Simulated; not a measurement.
A working input for CeMg₆Ni (Amm2, 8 atoms in the cell) (DFT, LDA (PW92), plane waves, PAW files made with PBE):

Input:
```yaml
# CeMg6Ni
crystal:
  lattice:
    - [4.885972, 0.000000, 0.000000]
    - [0.000000, 2.886451, 6.430996]
    - [0.000000, -2.886451, 6.430996]
  atoms:
    - { symbol: Ce, position: [0.500000, 0.695380, 0.695380], spin: 1.0 }
    - { symbol: Mg, position: [0.500000, 0.190840, 0.692620] }
    - { symbol: Mg, position: [0.500000, 0.692620, 0.190840] }
    - { symbol: Mg, position: [0.000000, 0.322970, 0.831750] }
    - { symbol: Mg, position: [0.000000, 0.831750, 0.322970] }
    - { symbol: Mg, position: [0.000000, 0.284140, 0.284140] }
    - { symbol: Mg, position: [0.000000, 0.854000, 0.854000] }
    - { symbol: Ni, position: [0.500000, 0.128300, 0.128300] }
kpoints:
  mp_grid:
    grid: [4, 3, 3]
hamiltonian:
  xc: lda
  pseudopotentials:
    paw: { folder: ./paw }
    kind: paw
magnetization:
  spin_polarized: true
scf:
  occupations:
    method: cold
    width: 0.1 eV
output:
  forces: true
  eigenvalues: true
  stress: true
```

The run converged in 24 iterations: free energy E − TS (on the zero of these files) -23579.8242 eV; Fermi level (on the code's own zero) 7.12 eV; pressure -2.92 GPa; largest force (vector length) 0.219 eV/Å; size of the cell's spin moment 0.82 μB. Each of these slips is then made, one at a time:

(1)
```diff
-    - { symbol: Ce, position: [0.500000, 0.695380, 0.695380], spin: 1.0 }
+    - { symbol: Ce, position: [0.500000, 0.695380, 0.695380] }
```

(2)
```diff
-  lattice:
+  cell:
```

Task: Predict the outcome of each change.

Result: 
(1) A spin-polarised run without starting moments. The run converged in 25 iterations, and against the sound input the free energy hardly moves (within 1 meV/atom), the pressure stays at -2.92 GPa, the largest force stays at 0.219 eV/Å and the size of the net moment stays at 0.10 μB/atom. The full log also holds (shortened here): “iter 22 did not close the SCF: its close was put off for a magnetic moment that had not settled (scf_convergence_deferred on its scf_iter line)”.

(2) A keyword that the program does not know. The program stopped before any SCF iteration.
```
Error: YAML parse error: error: line 3 column 3: unknown field `cell`, expected one of checkpoint, saddle_side, structure_sha256, lattice, periodic, space_group, setting, atoms, reduce_to_primitive, conventional_axes, supercell, defects, symmetry, host
 --> <input>:3:3
  |
1 | # CeMg6Ni
2 | crystal:
3 |   cell:
  |   ^ unknown field `cell`, expecte [...]
```

The starting cell comes from a database of computed structures (which also holds hypothetical and non-ambient phases and stackings), without a prior relaxation at this level. Its lattice was rescaled by a random factor within 2.5 % of one. With one magnetic atom in the cell only a parallel order is possible. With U or open f shells several self-consistent states can exist. The f electrons are in the valence without U or exact exchange, which can misplace them near the Fermi level. Spin-orbit terms, which matter for f shells, are left out. The program's pressure includes its estimate of the finite-basis (Pulay) stress. Without a gap this mesh is coarse (it stands for a supercell whose shortest vector is 17 Å).

Left out of this page: 5 runs of the series with a known weakness of the program.
